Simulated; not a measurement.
## CsPbCl3: tensor shear ε_xy = +0.67 %

Base system: CsPbCl3 in the cubic perovskite structure (space group Pm-3m, No. 221; a = 5.736 Å). Axes: x, y, z lie along the cube axes.

Now apply this change: tensor shear ε_xy = +0.67 % (engineering shear γ = 0.0134), atoms relaxed at fixed cell.

Calculations: PBE/PAW, no SOC. Settings: 6×6×6 k-points, 0.05 eV Fermi–Dirac smearing.

| quantity | base | changed | shift |
|---|---|---|---|
| volume per atom | 37.74 Å³ | 37.74 Å³ | 0.00 Å³ |
| energy relative to the base (free energy F) | 0 meV/atom | +0.1 meV/atom | +0.1 meV/atom |
| pressure (mean of the normal stresses, compression positive) | 0.00 GPa | 0.00 GPa | 0.00 GPa |
| band gap | 2.21 eV | 2.18 eV | -0.025 eV |
| gap character | – | direct at T | – |
| valley order (the lowest conduction-band minima on the path, energy above the VBM, named in the base's zone) | R along ⟨111⟩ 2.21 eV; Γ 3.67 eV | R along [111] 2.18 eV; M along [101] 2.72 eV; Γ 3.67 eV | – |
| stress (xx, yy, zz, yz, xz, xy; compression positive) | – | (0.00, 0.00, 0.00, 0.00, 0.00, -0.07) GPa | – |

Spin-orbit coupling, missing from the scalar runs, can matter with Pb. The cells carry an imposed strain or load. Stability against distortions was not tested. Many cubic perovskites are stable only at high temperature; tilts and polar distortions were not tested. This is not the structure that CsPbCl3 has at room temperature and ambient pressure. k-point labels follow each cell's own Brillouin zone.
